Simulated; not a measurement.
A frame of ab initio MD of a melt of Hf22Si22O88 on silicon (001) on one leg of its quench (2027 K at the leg's start), 838 fs into this leg, kinetic temperature 1544 K, at a set volume with crystal atoms held. The leg lasts 0.8 ps and starts with fresh velocities, so the frame isn't in equilibrium. It is a model cell: composition and starting density were chosen by hand.

```
CELL_PARAMETERS angstrom
     11.60360     0.00000     0.00000
      0.00000    11.60360     0.00000
      0.00000     0.00000    26.71754
ATOMIC_POSITIONS crystal
  Si 0.16667 0.16667 0.01123
  Si 0.16667 0.50002 0.01123
  Si 0.16667 0.83336 0.01123
  Si 0.50002 0.16667 0.01123
  Si 0.50002 0.50002 0.01123
  Si 0.50002 0.83336 0.01123
  Si 0.83336 0.16667 0.01123
  Si 0.83336 0.50002 0.01123
  Si 0.83336 0.83336 0.01123
  Si 0.16667 0.00000 0.06239
  Si 0.16667 0.33334 0.06239
  Si 0.16667 0.66669 0.06239
  Si 0.50002 0.00000 0.06239
  Si 0.50002 0.33334 0.06239
  Si 0.50002 0.66669 0.06239
  Si 0.83336 0.00000 0.06239
  Si 0.83336 0.33334 0.06239
  Si 0.83336 0.66669 0.06239
  Si 0.00000 0.00000 0.11360
  Si 0.00000 0.33334 0.11360
  Si 0.00000 0.66669 0.11360
  Si 0.33334 0.00000 0.11360
  Si 0.33334 0.33334 0.11360
  Si 0.33334 0.66669 0.11360
  Si 0.66669 0.00000 0.11360
  Si 0.66669 0.33334 0.11360
  Si 0.66669 0.66669 0.11360
  Si 0.00000 0.16667 0.16476
  Si 0.00000 0.50002 0.16476
  Si 0.00000 0.83336 0.16476
  Si 0.33334 0.16667 0.16476
  Si 0.33334 0.50002 0.16476
  Si 0.33334 0.83336 0.16476
  Si 0.66669 0.16667 0.16476
  Si 0.66669 0.50002 0.16476
  Si 0.66669 0.83336 0.16476
  Si 0.16667 0.16667 0.21596
  Si 0.16667 0.50002 0.21596
  Si 0.16667 0.83336 0.21596
  Si 0.50002 0.16667 0.21596
  Si 0.50002 0.50002 0.21596
  Si 0.50002 0.83336 0.21596
  Si 0.83336 0.16667 0.21596
  Si 0.83336 0.50002 0.21596
  Si 0.83336 0.83336 0.21596
  Si 0.16667 0.00000 0.26713
  Si 0.16667 0.33334 0.26713
  Si 0.16667 0.66669 0.26713
  Si 0.50002 0.00000 0.26713
  Si 0.50002 0.33334 0.26713
  Si 0.50002 0.66669 0.26713
  Si 0.83336 0.00000 0.26713
  Si 0.83336 0.33334 0.26713
  Si 0.83336 0.66669 0.26713
  Si 0.00000 0.00000 0.31833
  Si 0.00000 0.33334 0.31833
  Si 0.00000 0.66669 0.31833
  Si 0.33334 0.00000 0.31833
  Si 0.33334 0.33334 0.31833
  Si 0.33334 0.66669 0.31833
  Si 0.66669 0.00000 0.31833
  Si 0.66669 0.33334 0.31833
  Si 0.66669 0.66669 0.31833
  Si 0.00000 0.16667 0.36950
  Si 0.00000 0.50002 0.36950
  Si 0.00000 0.83336 0.36950
  Si 0.33334 0.16667 0.36950
  Si 0.33334 0.50002 0.36950
  Si 0.33334 0.83336 0.36950
  Si 0.66669 0.16667 0.36950
  Si 0.66669 0.50002 0.36950
  Si 0.66669 0.83336 0.36950
  Si 0.16667 0.16667 0.42070
  Si 0.16667 0.50002 0.42070
  Si 0.16667 0.83336 0.42070
  Si 0.50002 0.16667 0.42070
  Si 0.50002 0.50002 0.42070
  Si 0.50002 0.83336 0.42070
  Si 0.83336 0.16667 0.42070
  Si 0.83336 0.50002 0.42070
  Si 0.83336 0.83336 0.42070
  Hf 0.60442 0.59623 0.60719
  Hf 0.67497 0.76277 0.82391
  Hf 0.30324 0.24364 0.70773
  Hf 0.78641 0.84420 0.66616
  Hf 0.75703 0.55246 0.70686
  Hf 0.60374 0.42414 0.79344
  Hf 0.23383 0.30173 0.55161
  Hf 0.57786 0.04448 0.67903
  Hf 0.72422 0.98453 0.92185
  Hf 0.35061 0.49885 0.82894
  Hf 0.94133 0.04329 0.60639
  Hf 0.48107 0.37786 0.64785
  Hf 0.99965 0.51910 0.50364
  Hf 0.77292 0.25741 0.68236
  Hf 0.80113 0.35742 0.87140
  Hf 0.26457 0.94709 0.92833
  Hf 0.35692 0.06226 0.60901
  Hf 0.36064 0.20921 0.84755
  Hf 0.54386 0.00408 0.53026
  Hf 0.00910 0.14426 0.90820
  Hf 0.01288 0.93533 0.73517
  Hf 0.19587 0.01259 0.50742
  Si 0.97540 0.56453 0.73607
  Si 0.01749 0.39653 0.62106
  Si 0.11095 0.39558 0.74886
  Si 0.20504 0.68319 0.50987
  Si 0.51945 0.82768 0.92168
  Si 0.96465 0.64431 0.95983
  Si 0.18505 0.97647 0.81851
  Si 0.80751 0.16838 0.53565
  Si 0.40661 0.47035 0.51760
  Si 0.33780 0.73447 0.85747
  Si 0.20505 0.71052 0.72170
  Si 0.61200 0.34733 0.96360
  Si 0.63096 0.71327 0.49548
  Si 0.93732 0.90219 0.84658
  Si 0.79060 0.15353 0.80887
  Si 0.33361 0.76060 0.62037
  Si 0.37420 0.43153 0.94513
  Si 0.34634 0.20567 0.96605
  Si 0.09570 0.31484 0.85375
  Si 0.07204 0.67266 0.85011
  Si 0.57930 0.01620 0.80421
  Si 0.78284 0.41553 0.57390
  O  0.78496 0.42529 0.63406
  O  0.74518 0.67193 0.64072
  O  0.70821 0.52593 0.55433
  O  0.91458 0.96961 0.79175
  O  0.19277 0.93318 0.75914
  O  0.28427 0.21435 0.78108
  O  0.60006 0.25789 0.65592
  O  0.97137 0.38992 0.87858
  O  0.63878 0.89104 0.69478
  O  0.90563 0.80712 0.71273
  O  0.83577 0.17763 0.74880
  O  0.37974 0.80005 0.91583
  O  0.83333 0.91598 0.59639
  O  0.21863 0.13406 0.56877
  O  0.72855 0.30681 0.93480
  O  0.50933 0.01574 0.60394
  O  0.28966 0.54984 0.51275
  O  0.28653 0.70266 0.67106
  O  0.69096 0.66404 0.75941
  O  0.18094 0.00353 0.43194
  O  0.70554 0.26592 0.82709
  O  0.82531 0.81222 0.84733
  O  0.26809 0.71453 0.56706
  O  0.19745 0.18277 0.48206
  O  0.96082 0.77971 0.97858
  O  0.66853 0.47407 0.99949
  O  0.30879 0.90633 0.61953
  O  0.11233 0.00466 0.92302
  O  0.59412 0.09169 0.74913
  O  0.06620 0.66001 0.52416
  O  0.05592 0.66444 0.71483
  O  0.71864 0.38870 0.73424
  O  0.21883 0.64398 0.86002
  O  0.39521 0.51758 0.89485
  O  0.89093 0.40123 0.46432
  O  0.50868 0.84441 0.48571
  O  0.48057 0.48061 0.57043
  O  0.43387 0.34905 0.72140
  O  0.17627 0.64373 0.45037
  O  0.11331 0.42295 0.47009
  O  0.99570 0.02237 0.68040
  O  0.84633 0.99950 0.42365
  O  0.71248 0.04655 0.83511
  O  0.83614 0.56438 0.95542
  O  0.32376 0.30830 0.62935
  O  0.91281 0.43607 0.56371
  O  0.90610 0.16700 0.96242
  O  0.24938 0.34877 0.85585
  O  0.48195 0.55305 0.78493
  O  0.69523 0.05885 0.54367
  O  0.26998 0.88310 0.85515
  O  0.50676 0.31747 0.41385
  O  0.89353 0.17537 0.85129
  O  0.39724 0.10878 0.67730
  O  0.05654 0.01298 0.55316
  O  0.59081 0.70333 0.43224
  O  0.97660 0.64366 0.89524
  O  0.14794 0.31416 0.69636
  O  0.93393 0.23977 0.64173
  O  0.55980 0.95683 0.91069
  O  0.12067 0.40873 0.57557
  O  0.70700 0.48398 0.84660
  O  0.20187 0.83254 0.48209
  O  0.25008 0.47944 0.96211
  O  0.07684 0.72591 0.20613
  O  0.74521 0.10010 0.66087
  O  0.02717 0.60684 0.80242
  O  0.50150 0.12200 0.47754
  O  0.57088 0.86296 0.79906
  O  0.47546 0.71234 0.61394
  O  0.72072 0.10396 0.97173
  O  0.90954 0.97716 0.89328
  O  0.23925 0.78826 0.26158
  O  0.36060 0.01881 0.53298
  O  0.04582 0.52462 0.97877
  O  0.04791 0.81615 0.84323
  O  0.75273 0.28261 0.55951
  O  0.46063 0.35080 0.83765
  O  0.87914 0.64178 0.45157
  O  0.51141 0.51754 0.48200
  O  0.06703 0.32444 0.79336
  O  0.33136 0.11853 0.91403
  O  0.47265 0.08675 0.83798
  O  0.35930 0.33750 0.51264
  O  0.73797 0.86204 0.97205
  O  0.80045 0.22117 0.47662
  O  0.59114 0.71878 0.89025
  O  0.56896 0.50814 0.66641
```

Method: PBE, scalar-relativistic without spin-orbit coupling (plane waves to 420 eV, PAW). Sampling: the zone centre alone; Fermi-Dirac width 0.1 eV; no spin polarisation. One k-point is coarse where levels lie close to the Fermi energy, as here: forces can move by some tenths of an eV/Å on a denser mesh.

Problem. Give the forces on the atoms.

Solution. 
```json
[
 {"atom": "Si1", "Fx": "0.12", "Fy": "0.85", "Fz": "-0.70"},
 {"atom": "Si2", "Fx": "-0.18", "Fy": "0.03", "Fz": "0.22"},
 {"atom": "Si3", "Fx": "1.31", "Fy": "0.29", "Fz": "-0.27"},
 {"atom": "Si4", "Fx": "1.65", "Fy": "0.60", "Fz": "0.62"},
 {"atom": "Si5", "Fx": "0.82", "Fy": "-0.30", "Fz": "0.37"},
 {"atom": "Si6", "Fx": "-0.93", "Fy": "0.06", "Fz": "0.35"},
 {"atom": "Si7", "Fx": "-3.05", "Fy": "-1.33", "Fz": "1.41"},
 {"atom": "Si8", "Fx": "-3.09", "Fy": "0.59", "Fz": "0.32"},
 {"atom": "Si9", "Fx": "2.85", "Fy": "-1.51", "Fz": "2.36"},
 {"atom": "Si10", "Fx": "0.14", "Fy": "-0.19", "Fz": "-0.13"},
 {"atom": "Si11", "Fx": "-0.05", "Fy": "-0.33", "Fz": "-0.01"},
 {"atom": "Si12", "Fx": "0.74", "Fy": "0.24", "Fz": "-0.03"},
 {"atom": "Si13", "Fx": "0.16", "Fy": "-0.27", "Fz": "-0.43"},
 {"atom": "Si14", "Fx": "-0.57", "Fy": "-0.18", "Fz": "0.35"},
 {"atom": "Si15", "Fx": "-0.01", "Fy": "0.48", "Fz": "-0.34"},
 {"atom": "Si16", "Fx": "0.80", "Fy": "0.18", "Fz": "0.28"},
 {"atom": "Si17", "Fx": "0.38", "Fy": "-0.33", "Fz": "-0.51"},
 {"atom": "Si18", "Fx": "-0.33", "Fy": "-0.15", "Fz": "0.55"},
 {"atom": "Si19", "Fx": "0.26", "Fy": "0.38", "Fz": "0.00"},
 {"atom": "Si20", "Fx": "0.22", "Fy": "-0.08", "Fz": "0.02"},
 {"atom": "Si21", "Fx": "-0.37", "Fy": "0.19", "Fz": "-0.49"},
 {"atom": "Si22", "Fx": "0.03", "Fy": "-0.15", "Fz": "-0.02"},
 {"atom": "Si23", "Fx": "-0.08", "Fy": "0.22", "Fz": "0.19"},
 {"atom": "Si24", "Fx": "-0.05", "Fy": "0.00", "Fz": "0.10"},
 {"atom": "Si25", "Fx": "-0.09", "Fy": "0.00", "Fz": "-0.01"},
 {"atom": "Si26", "Fx": "-0.24", "Fy": "0.18", "Fz": "-0.02"},
 {"atom": "Si27", "Fx": "0.02", "Fy": "-0.20", "Fz": "0.08"},
 {"atom": "Si28", "Fx": "-0.09", "Fy": "0.00", "Fz": "0.04"},
 {"atom": "Si29", "Fx": "-0.12", "Fy": "-0.03", "Fz": "0.01"},
 {"atom": "Si30", "Fx": "-1.62", "Fy": "-0.51", "Fz": "-0.81"},
 {"atom": "Si31", "Fx": "-0.03", "Fy": "0.04", "Fz": "-0.07"},
 {"atom": "Si32", "Fx": "0.03", "Fy": "-0.07", "Fz": "0.01"},
 {"atom": "Si33", "Fx": "0.00", "Fy": "0.20", "Fz": "-0.88"},
 {"atom": "Si34", "Fx": "0.23", "Fy": "-0.06", "Fz": "0.03"},
 {"atom": "Si35", "Fx": "-0.02", "Fy": "0.05", "Fz": "0.08"},
 {"atom": "Si36", "Fx": "-0.04", "Fy": "0.06", "Fz": "0.02"},
 {"atom": "Si37", "Fx": "0.09", "Fy": "0.14", "Fz": "0.04"},
 {"atom": "Si38", "Fx": "0.31", "Fy": "-0.23", "Fz": "-0.06"},
 {"atom": "Si39", "Fx": "0.55", "Fy": "4.88", "Fz": "-4.00"},
 {"atom": "Si40", "Fx": "-0.11", "Fy": "0.07", "Fz": "0.00"},
 {"atom": "Si41", "Fx": "-0.09", "Fy": "-0.04", "Fz": "-0.02"},
 {"atom": "Si42", "Fx": "-0.11", "Fy": "0.00", "Fz": "0.14"},
 {"atom": "Si43", "Fx": "0.11", "Fy": "0.04", "Fz": "0.01"},
 {"atom": "Si44", "Fx": "0.01", "Fy": "-0.02", "Fz": "-0.02"},
 {"atom": "Si45", "Fx": "0.01", "Fy": "0.09", "Fz": "0.04"},
 {"atom": "Si46", "Fx": "-0.67", "Fy": "0.99", "Fz": "-0.09"},
 {"atom": "Si47", "Fx": "-0.05", "Fy": "0.00", "Fz": "-0.05"},
 {"atom": "Si48", "Fx": "-1.01", "Fy": "-3.87", "Fz": "2.23"},
 {"atom": "Si49", "Fx": "0.14", "Fy": "0.00", "Fz": "0.01"},
 {"atom": "Si50", "Fx": "0.08", "Fy": "0.17", "Fz": "-0.05"},
 {"atom": "Si51", "Fx": "0.07", "Fy": "-0.22", "Fz": "-0.02"},
 {"atom": "Si52", "Fx": "-0.22", "Fy": "0.02", "Fz": "-0.05"},
 {"atom": "Si53", "Fx": "0.00", "Fy": "-0.01", "Fz": "0.02"},
 {"atom": "Si54", "Fx": "-0.02", "Fy": "0.14", "Fz": "-0.08"},
 {"atom": "Si55", "Fx": "0.20", "Fy": "-0.02", "Fz": "0.20"},
 {"atom": "Si56", "Fx": "0.27", "Fy": "0.12", "Fz": "-0.02"},
 {"atom": "Si57", "Fx": "0.24", "Fy": "-0.11", "Fz": "0.09"},
 {"atom": "Si58", "Fx": "-0.11", "Fy": "0.16", "Fz": "-0.05"},
 {"atom": "Si59", "Fx": "0.32", "Fy": "-0.18", "Fz": "0.07"},
 {"atom": "Si60", "Fx": "0.33", "Fy": "-0.99", "Fz": "0.85"},
 {"atom": "Si61", "Fx": "0.52", "Fy": "0.03", "Fz": "-0.01"},
 {"atom": "Si62", "Fx": "-0.14", "Fy": "-0.20", "Fz": "0.18"},
 {"atom": "Si63", "Fx": "-0.03", "Fy": "0.13", "Fz": "0.05"},
 {"atom": "Si64", "Fx": "-0.30", "Fy": "0.78", "Fz": "0.60"},
 {"atom": "Si65", "Fx": "-0.32", "Fy": "0.20", "Fz": "-0.73"},
 {"atom": "Si66", "Fx": "-0.41", "Fy": "-0.46", "Fz": "0.44"},
 {"atom": "Si67", "Fx": "-0.11", "Fy": "0.06", "Fz": "-0.03"},
 {"atom": "Si68", "Fx": "0.30", "Fy": "-0.13", "Fz": "0.66"},
 {"atom": "Si69", "Fx": "-0.39", "Fy": "-0.41", "Fz": "0.47"},
 {"atom": "Si70", "Fx": "0.13", "Fy": "-0.26", "Fz": "-0.16"},
 {"atom": "Si71", "Fx": "-0.41", "Fy": "-0.01", "Fz": "0.41"},
 {"atom": "Si72", "Fx": "0.06", "Fy": "0.74", "Fz": "-0.45"},
 {"atom": "Si73", "Fx": "1.00", "Fy": "-2.38", "Fz": "0.03"},
 {"atom": "Si74", "Fx": "-0.34", "Fy": "1.66", "Fz": "1.09"},
 {"atom": "Si75", "Fx": "0.79", "Fy": "1.01", "Fz": "-0.38"},
 {"atom": "Si76", "Fx": "0.39", "Fy": "3.68", "Fz": "-0.72"},
 {"atom": "Si77", "Fx": "0.94", "Fy": "-3.14", "Fz": "-1.47"},
 {"atom": "Si78", "Fx": "1.77", "Fy": "-1.46", "Fz": "0.74"},
 {"atom": "Si79", "Fx": "-0.70", "Fy": "-3.30", "Fz": "0.65"},
 {"atom": "Si80", "Fx": "2.84", "Fy": "0.90", "Fz": "2.11"},
 {"atom": "Si81", "Fx": "0.19", "Fy": "2.46", "Fz": "0.44"},
 {"atom": "Hf82", "Fx": "-0.94", "Fy": "2.00", "Fz": "-2.02"},
 {"atom": "Hf83", "Fx": "2.05", "Fy": "-6.29", "Fz": "0.86"},
 {"atom": "Hf84", "Fx": "0.45", "Fy": "0.35", "Fz": "1.26"},
 {"atom": "Hf85", "Fx": "-0.54", "Fy": "-1.02", "Fz": "-3.35"},
 {"atom": "Hf86", "Fx": "-1.46", "Fy": "0.94", "Fz": "-1.05"},
 {"atom": "Hf87", "Fx": "-2.02", "Fy": "0.20", "Fz": "0.73"},
 {"atom": "Hf88", "Fx": "-1.90", "Fy": "-3.41", "Fz": "1.53"},
 {"atom": "Hf89", "Fx": "1.91", "Fy": "1.58", "Fz": "-1.47"},
 {"atom": "Hf90", "Fx": "2.11", "Fy": "1.73", "Fz": "0.26"},
 {"atom": "Hf91", "Fx": "-0.04", "Fy": "-0.47", "Fz": "-2.75"},
 {"atom": "Hf92", "Fx": "0.09", "Fy": "1.58", "Fz": "-1.86"},
 {"atom": "Hf93", "Fx": "-0.37", "Fy": "-2.84", "Fz": "0.03"},
 {"atom": "Hf94", "Fx": "-3.36", "Fy": "-1.41", "Fz": "0.33"},
 {"atom": "Hf95", "Fx": "2.18", "Fy": "-0.13", "Fz": "-1.44"},
 {"atom": "Hf96", "Fx": "2.32", "Fy": "1.13", "Fz": "2.14"},
 {"atom": "Hf97", "Fx": "-0.27", "Fy": "0.78", "Fz": "1.01"},
 {"atom": "Hf98", "Fx": "-5.69", "Fy": "0.31", "Fz": "-1.36"},
 {"atom": "Hf99", "Fx": "-0.33", "Fy": "1.34", "Fz": "-1.71"},
 {"atom": "Hf100", "Fx": "-0.71", "Fy": "-0.47", "Fz": "-2.67"},
 {"atom": "Hf101", "Fx": "1.29", "Fy": "-2.37", "Fz": "0.01"},
 {"atom": "Hf102", "Fx": "1.34", "Fy": "-3.16", "Fz": "0.88"},
 {"atom": "Hf103", "Fx": "-0.01", "Fy": "0.38", "Fz": "3.15"},
 {"atom": "Si104", "Fx": "2.06", "Fy": "-0.99", "Fz": "2.61"},
 {"atom": "Si105", "Fx": "-1.62", "Fy": "-0.09", "Fz": "0.81"},
 {"atom": "Si106", "Fx": "1.35", "Fy": "2.56", "Fz": "-4.71"},
 {"atom": "Si107", "Fx": "0.34", "Fy": "-0.38", "Fz": "2.49"},
 {"atom": "Si108", "Fx": "0.87", "Fy": "-4.01", "Fz": "1.82"},
 {"atom": "Si109", "Fx": "-0.55", "Fy": "-2.94", "Fz": "-4.00"},
 {"atom": "Si110", "Fx": "0.70", "Fy": "-0.60", "Fz": "-0.93"},
 {"atom": "Si111", "Fx": "-0.49", "Fy": "-2.54", "Fz": "-0.06"},
 {"atom": "Si112", "Fx": "-0.32", "Fy": "1.31", "Fz": "1.61"},
 {"atom": "Si113", "Fx": "0.17", "Fy": "0.90", "Fz": "-0.69"},
 {"atom": "Si114", "Fx": "-1.21", "Fy": "-1.49", "Fz": "0.84"},
 {"atom": "Si115", "Fx": "-0.01", "Fy": "0.20", "Fz": "0.78"},
 {"atom": "Si116", "Fx": "-0.71", "Fy": "1.26", "Fz": "-1.86"},
 {"atom": "Si117", "Fx": "-2.02", "Fy": "-2.18", "Fz": "-2.34"},
 {"atom": "Si118", "Fx": "1.57", "Fy": "1.39", "Fz": "-2.52"},
 {"atom": "Si119", "Fx": "1.35", "Fy": "0.43", "Fz": "-4.08"},
 {"atom": "Si120", "Fx": "1.77", "Fy": "0.07", "Fz": "0.30"},
 {"atom": "Si121", "Fx": "-1.49", "Fy": "0.78", "Fz": "0.10"},
 {"atom": "Si122", "Fx": "-0.09", "Fy": "0.44", "Fz": "1.08"},
 {"atom": "Si123", "Fx": "-1.32", "Fy": "-0.53", "Fz": "0.72"},
 {"atom": "Si124", "Fx": "-1.14", "Fy": "1.57", "Fz": "-0.19"},
 {"atom": "Si125", "Fx": "-2.61", "Fy": "-0.53", "Fz": "0.09"},
 {"atom": "O126", "Fx": "-1.37", "Fy": "0.05", "Fz": "3.63"},
 {"atom": "O127", "Fx": "0.12", "Fy": "0.76", "Fz": "2.19"},
 {"atom": "O128", "Fx": "-0.02", "Fy": "-0.66", "Fz": "-0.29"},
 {"atom": "O129", "Fx": "0.46", "Fy": "0.59", "Fz": "1.85"},
 {"atom": "O130", "Fx": "-1.49", "Fy": "0.68", "Fz": "0.82"},
 {"atom": "O131", "Fx": "0.57", "Fy": "-1.25", "Fz": "-0.36"},
 {"atom": "O132", "Fx": "-0.66", "Fy": "0.12", "Fz": "-0.05"},
 {"atom": "O133", "Fx": "1.43", "Fy": "-0.86", "Fz": "-0.60"},
 {"atom": "O134", "Fx": "-0.22", "Fy": "0.23", "Fz": "-0.54"},
 {"atom": "O135", "Fx": "-0.10", "Fy": "1.40", "Fz": "0.46"},
 {"atom": "O136", "Fx": "-1.42", "Fy": "-0.25", "Fz": "2.76"},
 {"atom": "O137", "Fx": "-0.29", "Fy": "-1.01", "Fz": "-0.65"},
 {"atom": "O138", "Fx": "0.28", "Fy": "-0.85", "Fz": "2.90"},
 {"atom": "O139", "Fx": "0.43", "Fy": "1.86", "Fz": "2.03"},
 {"atom": "O140", "Fx": "0.41", "Fy": "0.80", "Fz": "-0.62"},
 {"atom": "O141", "Fx": "4.14", "Fy": "-0.58", "Fz": "0.34"},
 {"atom": "O142", "Fx": "0.82", "Fy": "0.00", "Fz": "-0.16"},
 {"atom": "O143", "Fx": "-0.96", "Fy": "-0.20", "Fz": "0.32"},
 {"atom": "O144", "Fx": "1.25", "Fy": "-1.58", "Fz": "-0.50"},
 {"atom": "O145", "Fx": "-0.81", "Fy": "0.41", "Fz": "-1.14"},
 {"atom": "O146", "Fx": "-0.91", "Fy": "-1.04", "Fz": "-2.07"},
 {"atom": "O147", "Fx": "-0.72", "Fy": "0.39", "Fz": "0.05"},
 {"atom": "O148", "Fx": "-0.08", "Fy": "1.18", "Fz": "0.46"},
 {"atom": "O149", "Fx": "-1.12", "Fy": "1.02", "Fz": "-1.35"},
 {"atom": "O150", "Fx": "-0.86", "Fy": "-0.06", "Fz": "0.53"},
 {"atom": "O151", "Fx": "-0.93", "Fy": "-0.96", "Fz": "-0.36"},
 {"atom": "O152", "Fx": "-0.12", "Fy": "-2.87", "Fz": "1.25"},
 {"atom": "O153", "Fx": "0.12", "Fy": "0.56", "Fz": "-0.21"},
 {"atom": "O154", "Fx": "-0.59", "Fy": "-1.51", "Fz": "3.39"},
 {"atom": "O155", "Fx": "1.38", "Fy": "1.32", "Fz": "1.64"},
 {"atom": "O156", "Fx": "3.65", "Fy": "1.44", "Fz": "-2.21"},
 {"atom": "O157", "Fx": "-0.48", "Fy": "2.04", "Fz": "0.61"},
 {"atom": "O158", "Fx": "-2.35", "Fy": "1.11", "Fz": "0.19"},
 {"atom": "O159", "Fx": "0.92", "Fy": "-0.20", "Fz": "2.94"},
 {"atom": "O160", "Fx": "-1.71", "Fy": "3.33", "Fz": "-2.08"},
 {"atom": "O161", "Fx": "0.90", "Fy": "0.99", "Fz": "0.17"},
 {"atom": "O162", "Fx": "-0.44", "Fy": "-0.66", "Fz": "1.90"},
 {"atom": "O163", "Fx": "-0.41", "Fy": "0.14", "Fz": "-1.11"},
 {"atom": "O164", "Fx": "0.17", "Fy": "-0.77", "Fz": "-3.71"},
 {"atom": "O165", "Fx": "2.33", "Fy": "-0.18", "Fz": "-1.32"},
 {"atom": "O166", "Fx": "-0.19", "Fy": "1.46", "Fz": "-2.52"},
 {"atom": "O167", "Fx": "-0.27", "Fy": "0.27", "Fz": "0.22"},
 {"atom": "O168", "Fx": "-1.94", "Fy": "-1.08", "Fz": "-0.79"},
 {"atom": "O169", "Fx": "1.76", "Fy": "0.70", "Fz": "0.65"},
 {"atom": "O170", "Fx": "0.15", "Fy": "-0.54", "Fz": "-1.46"},
 {"atom": "O171", "Fx": "4.76", "Fy": "0.95", "Fz": "-0.88"},
 {"atom": "O172", "Fx": "2.74", "Fy": "0.97", "Fz": "-1.55"},
 {"atom": "O173", "Fx": "-2.88", "Fy": "1.65", "Fz": "0.51"},
 {"atom": "O174", "Fx": "0.74", "Fy": "-2.13", "Fz": "1.05"},
 {"atom": "O175", "Fx": "0.78", "Fy": "1.58", "Fz": "-1.19"},
 {"atom": "O176", "Fx": "-0.72", "Fy": "0.21", "Fz": "-0.97"},
 {"atom": "O177", "Fx": "-0.19", "Fy": "0.54", "Fz": "0.76"},
 {"atom": "O178", "Fx": "-0.85", "Fy": "0.78", "Fz": "-0.34"},
 {"atom": "O179", "Fx": "0.31", "Fy": "-0.06", "Fz": "2.05"},
 {"atom": "O180", "Fx": "-0.68", "Fy": "-0.87", "Fz": "0.13"},
 {"atom": "O181", "Fx": "-0.92", "Fy": "-0.67", "Fz": "0.94"},
 {"atom": "O182", "Fx": "2.07", "Fy": "0.66", "Fz": "1.73"},
 {"atom": "O183", "Fx": "-0.40", "Fy": "0.59", "Fz": "1.94"},
 {"atom": "O184", "Fx": "-0.13", "Fy": "0.73", "Fz": "-0.60"},
 {"atom": "O185", "Fx": "-0.01", "Fy": "0.54", "Fz": "-0.96"},
 {"atom": "O186", "Fx": "-1.33", "Fy": "0.26", "Fz": "0.54"},
 {"atom": "O187", "Fx": "-0.55", "Fy": "0.44", "Fz": "-0.89"},
 {"atom": "O188", "Fx": "0.10", "Fy": "-1.19", "Fz": "1.33"},
 {"atom": "O189", "Fx": "-1.18", "Fy": "0.43", "Fz": "0.75"},
 {"atom": "O190", "Fx": "0.38", "Fy": "-0.14", "Fz": "0.82"},
 {"atom": "O191", "Fx": "-1.19", "Fy": "-2.34", "Fz": "-0.02"},
 {"atom": "O192", "Fx": "-0.74", "Fy": "-0.87", "Fz": "-1.07"},
 {"atom": "O193", "Fx": "0.77", "Fy": "-0.70", "Fz": "0.10"},
 {"atom": "O194", "Fx": "-2.38", "Fy": "7.03", "Fz": "-0.90"},
 {"atom": "O195", "Fx": "-1.55", "Fy": "1.19", "Fz": "0.13"},
 {"atom": "O196", "Fx": "-0.38", "Fy": "-0.74", "Fz": "0.35"},
 {"atom": "O197", "Fx": "-0.96", "Fy": "1.90", "Fz": "2.39"},
 {"atom": "O198", "Fx": "1.79", "Fy": "-0.75", "Fz": "2.21"},
 {"atom": "O199", "Fx": "0.91", "Fy": "-1.15", "Fz": "-0.78"},
 {"atom": "O200", "Fx": "-1.62", "Fy": "2.14", "Fz": "0.29"},
 {"atom": "O201", "Fx": "1.22", "Fy": "0.34", "Fz": "-0.30"},
 {"atom": "O202", "Fx": "-1.62", "Fy": "2.09", "Fz": "1.15"},
 {"atom": "O203", "Fx": "1.39", "Fy": "-0.05", "Fz": "-1.31"},
 {"atom": "O204", "Fx": "-0.68", "Fy": "-2.81", "Fz": "-0.49"},
 {"atom": "O205", "Fx": "-0.27", "Fy": "-0.16", "Fz": "-1.40"},
 {"atom": "O206", "Fx": "-1.37", "Fy": "-2.18", "Fz": "2.76"},
 {"atom": "O207", "Fx": "-0.20", "Fy": "-0.61", "Fz": "0.70"},
 {"atom": "O208", "Fx": "3.05", "Fy": "-2.67", "Fz": "-2.48"},
 {"atom": "O209", "Fx": "3.24", "Fy": "1.53", "Fz": "-1.55"},
 {"atom": "O210", "Fx": "-1.48", "Fy": "-0.02", "Fz": "-2.36"},
 {"atom": "O211", "Fx": "0.44", "Fy": "-2.26", "Fz": "-1.37"},
 {"atom": "O212", "Fx": "-0.42", "Fy": "2.69", "Fz": "0.06"},
 {"atom": "O213", "Fx": "1.55", "Fy": "2.02", "Fz": "1.31"}
]
```
(forces in eV/Å)
